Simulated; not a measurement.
Structure of amorphous carbon (C64) (periodic cell):

```
CELL_PARAMETERS angstrom
      8.08646     0.00000     0.00000
      0.00000     8.08646     0.00000
      0.00000     0.00000     8.08646
ATOMIC_POSITIONS crystal
  C  0.90788 0.47265 0.87370
  C  0.13791 0.51449 0.54768
  C  0.35135 0.90836 0.41005
  C  0.19760 0.72845 0.15191
  C  0.72665 0.21567 0.68233
  C  0.71052 0.95314 0.02797
  C  0.34716 0.15394 0.94346
  C  0.87534 0.44624 0.41212
  C  0.54207 0.55935 0.85415
  C  0.69981 0.24309 0.00208
  C  0.54850 0.46780 0.70799
  C  0.61240 0.74464 0.32660
  C  0.44087 0.96409 0.56203
  C  0.70945 0.51066 0.13814
  C  0.07065 0.50826 0.96349
  C  0.43622 0.75941 0.32403
  C  0.16899 0.89840 0.18179
  C  0.56168 0.42262 0.19928
  C  0.14628 0.41810 0.38808
  C  0.70507 0.39873 0.64364
  C  0.66072 0.98333 0.87171
  C  0.20236 0.86050 0.51708
  C  0.57458 0.86647 0.60234
  C  0.70496 0.67421 0.17910
  C  0.23812 0.49922 0.86403
  C  0.25647 0.19123 0.21766
  C  0.95173 0.52123 0.56480
  C  0.41709 0.52955 0.12839
  C  0.13133 0.70949 0.53043
  C  0.55163 0.26745 0.10970
  C  0.63190 0.84220 0.77234
  C  0.99848 0.41908 0.29163
  C  0.40050 0.19287 0.10030
  C  0.63985 0.15835 0.83280
  C  0.71350 0.41391 0.45944
  C  0.82966 0.11680 0.60711
  C  0.94097 0.78738 0.04799
  C  0.92299 0.98444 0.57518
  C  0.78914 0.10086 0.08063
  C  0.40363 0.42417 0.62314
  C  0.95231 0.08922 0.11836
  C  0.65547 0.70588 0.87475
  C  0.18846 0.07720 0.73109
  C  0.26185 0.00805 0.27287
  C  0.56778 0.38868 0.37713
  C  0.68111 0.80518 0.47153
  C  0.81516 0.40137 0.02123
  C  0.01032 0.92910 0.11484
  C  0.10111 0.98790 0.61096
  C  0.95799 0.70296 0.54065
  C  0.85322 0.82930 0.51189
  C  0.41821 0.35821 0.45682
  C  0.08827 0.20729 0.08374
  C  0.00173 0.37627 0.10601
  C  0.34976 0.66519 0.20903
  C  0.27669 0.32054 0.35337
  C  0.06930 0.66698 0.05393
  C  0.39067 0.52820 0.94870
  C  0.45689 0.14086 0.80970
  C  0.24926 0.47030 0.68891
  C  0.18044 0.14608 0.90701
  C  0.36680 0.06852 0.68666
  C  0.75297 0.77534 0.03371
  C  0.86275 0.46869 0.71397
```

Computed with PBE, scalar-relativistic without spin-orbit coupling (plane waves to 420 eV, PAW). Neutral PBE cell, which sets geometry, pressure and energy: sampling: a 2×2×2 Γ-centred mesh; Fermi-Dirac width 0.05 eV; no spin polarisation.

The cell was made by melting and quenching with the CHGNet potential and then relaxed with DFT. The hot cell started wider than the set density and was brought back towards it in steps. It is the lowest in DFT energy of 2 quenches. It is a model cell: composition and starting density were chosen by hand, and all elements were melted together. No dispersion term was used. A short ab initio anneal came between quench and relaxation. Its density started from a set value of 2.47 and ended at 2.41 g/cm³. The simulated quench (nominally 1600 K/ps over its main leg) is rapid and tends to freeze in more defects than a deposited or slowly cooled glass has. One small periodic cell is one sample of the glass; other quenches scatter about these values. The volume was held where the preparation left it.

Task: Give the pressure, the energy against reference phases and the spacing of the highest filled and lowest empty levels.

Result: 
The pressure on a 2×2×2 Γ-centred mesh is 7.65 GPa. The largest force and stress component on that mesh (the relaxation ran on one k-point at (1/4, 1/4, 1/4)) comes out as 0.41 eV/Å and 12.0 GPa and the energy relative to graphite (lowest mix at this level among the phases computed, not always the ambient ones) is 0.664 eV/atom. The gap on a 2×2×2 Γ-centred mesh (PBE) is within the smearing (under twice its width).

Task: At PBE and the zone centre, how localised are the states just below and above the Fermi level (participation number: the atoms over which a state spreads)?

Result: The highest filled state is spread over 39.2 atoms' worth, largest on C48, with weights by element (charge in smoothed Voronoi cells) C 1.00. The lowest empty state is spread over 24.8 atoms' worth, largest on C30, with weights by element (charge in smoothed Voronoi cells) C 1.00.

The levels at the Fermi energy are partly filled. A closed spacing in one fast-quenched cell at PBE doesn't show the material to be a metal.

Cut-offs for bonds: C-C 1.82 Å.

A PBE run started with 1 μB on atoms that lack a bond or may hold spare charge lost its moments; other starts weren't tried.
